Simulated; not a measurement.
Cost and result by functional for the surface energy of the (31-42) surface of hcp Sc in its 1x1 cell, outermost plane spacing 0.25 Å in the ideal cut (one of several cuts of this face), in the program (plane waves, PAW). Single points on the PBE structure, on one kind of machine; costs are rough ratios of the slab run's core time (references not counted) to the cheapest single point. r2SCAN's cost holds its higher cutoff (500 against 420 eV). Differences are taken against r2SCAN for comparison alone: no measured value is at hand, so the table doesn't rank accuracy.

Set-up: 28 atoms, 10.2 Å thick at the start (thin: gaps and levels are the slab's own); mesh 5x5x1; 0.1 eV smearing; dipole correction on; all atoms relaxed; held to the start's symmetry, so lower structures may exist; no spin, no spin-orbit, no U. These notes are the PBE run's.

```tsv
functional	relative cost	surface energy (J/m²)	less r2SCAN (J/m²)
PBEsol	1	1.41	0.03
LDA	1	1.47	0.08
RPBE	1	1.20	-0.19
r2SCAN	3	1.39	0.00
PBE (the relaxed run's value)	–	1.30	-0.09
```

The values span 0.26 J/m², while the single points' costs differ by a factor of roughly 3. Differences are of unrounded values.

The program is a first-principles code.
